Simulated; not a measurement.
A user runs the unnamed code on Sb (R-3m, 2 atoms in the cell) and asks whether the run is sound. The aim is a self-consistent single point with DFT, PBE, plane waves, PAW files.

Cell that was meant: a = 4.6055 Å, b = 4.6055 Å, c = 4.6055 Å, α = 56.75°, β = 56.75°, γ = 56.75°.

Part of the input:

Unnamed-code input:
```yaml
  atoms:
    - { symbol: Sb, position_ang: [-0.000000, 0.000000, 3.098546] }
    - { symbol: Sb, position_ang: [0.000000, 0.000001, 8.451988] }
total_charge: -1.0
kpoints:
  mp_grid:
    grid: [9, 9, 9]
```

Output (repeated stretches shortened):

```
WARN basis.ecutwfc = 420 eV, the default
Pseudopotentials: kind: paw
Pseudopotential: Sb, paw, valence charge 15
   [... lines left out ...]
Bands: 20, of which v1, the nominal top of the filled ones, is band 16 counted from 1 (15 counted from 0)
Symmetry: 12 space group operations
Space group: R-3m (ITA 166), of the structure as read, at distance tolerance 4.0e-5 Å
k-points: 85 of 729
Initial density: superposition of atomic densities (chi_scale 0.1, normalization cell)
Initial wavefunctions: pseudopotential atomic-orbital guess
Eigensolver: davidson
Functional: x = pbe(κ = 0.804, μ = 0.2195149727645171), c = pbe(β = 0.06672455060314922)
SCF iter   1: F=—  HF=-12961.127531 eV  |F-HF|=—  |Δ(HF+E_count)|=         —  Δρ=7.43e-2  dr2=3.91e0  ethr=3.10e-3  ⟨swp⟩=6.4  Hψ=8928  notcnv=0
all-band conjugate gradients solve this SCF's bands
preconditioner: auto → Kerker (q_TF=auto, 2.419 Å⁻¹)
SCF iter   2: F=—  HF=-12959.683666 eV  |F-HF|=—  |Δ(HF+E_count)|=    1.44e0  S|Δr|=    0.00e0  Δρ=3.60e-2  dr2=1.11e0  ethr=3.10e-3  ⟨swp⟩=3.0  Hψ=4300  notcnv=0  defer=43
   [... lines left out ...]
SCF iter   6: F=—  HF=-12959.147766 eV  |F-HF|=—  |Δ(HF+E_count)|=   7.92e-5  S|Δr|=    0.00e0  Δρ=9.41e-5  dr2=7.27e-6  ethr=4.53e-7  ⟨swp⟩=2.0  Hψ=2132  notcnv=0  defer=43
SCF iter   7: F=—  HF=-12959.147772 eV  |F-HF|=—  |Δ(HF+E_count)|=   6.48e-6  S|Δr|=    0.00e0  Δρ=3.03e-5  dr2=8.70e-7  ethr=2.35e-8  ⟨swp⟩=2.0  Hψ=2079  notcnv=0  defer=43
SCF iter   8: F=-12959.147773 eV  HF=-12959.147773 eV  |F-HF|=3.50e-8  |Δ(HF+E_count)|=   7.86e-7  S|Δr|=    0.00e0  Δρ=9.19e-6  dr2=6.61e-8  ethr=3.23e-10  ⟨swp⟩=7.5  Hψ=8839  notcnv=0
SCF 1 converged in 8 iterations: F = -12959.147773 eV  dr2 = 6.61e-8
Stability not checked (fill_not_monotonic)
Free energy (F): -12959.147773 eV
Internal energy: -12959.146791 eV  (E = F + TS)
E sigma→0 (E₀):  -12959.147446 eV
Entropy (-TS):   -0.000983 eV (-0.491 meV/atom)
Fermi energy:    10.175420 eV
--- Forces (eV/Å), atoms counted from 1 ---
  atom   1  Sb     0.00000000    -0.00000006    -1.31705423
  atom   2  Sb    -0.00000000     0.00000006     1.31705423
--- Stress (GPa, compression-positive) ---
        3.580858      -0.000000       0.000000
        0.000000       3.580858      -0.000000
        0.000000      -0.000000       0.335917
  P = ⅓ Tr σ = 2.4992 GPa (24.992 kbar)
  The stress holds the Pulay correction. Without it, at fixed plane waves, as pw.x and ABINIT print it: P = 2.4830 GPa
```

Q: Can these results be used? Check the input.

A: The run is not sound. The fault is an unintended net charge. A charged periodic cell changes the electron count and is neutralised by a uniform background, so energy, forces and pressure belong to another system. To fix it, remove the charge. The run converged in 8 iterations without an error; against the sound input the pressure goes from 0.19 to 2.50 GPa and the largest force goes from 0.086 to 1.317 eV/Å.

An input that runs soundly differs in these lines (not the only fix; some lines may just follow from the change or write a value another way):
```diff
-total_charge: -1.0
```

With that input, the run converged in 8 iterations: free energy E − TS (on the zero of these files) -12969.1542 eV; top of the valence band (on the code's own zero) 9.32 eV; gap on the k-point mesh 0.17 eV (an artefact of the 9×9×9 mesh, which misses the band overlap: antimony is a semimetal); pressure 0.19 GPa; largest force (vector length) 0.086 eV/Å (DFT, PBE, plane waves, PAW files).

On the sound input: the starting cell comes from a database of computed structures (which also holds hypothetical and non-ambient phases and stackings), without a prior relaxation at this level. Its lattice was rescaled by a random factor within 2.5 % of one. Spin-orbit coupling is off. The unnamed code's pressure includes its estimate of the finite-basis (Pulay) stress.
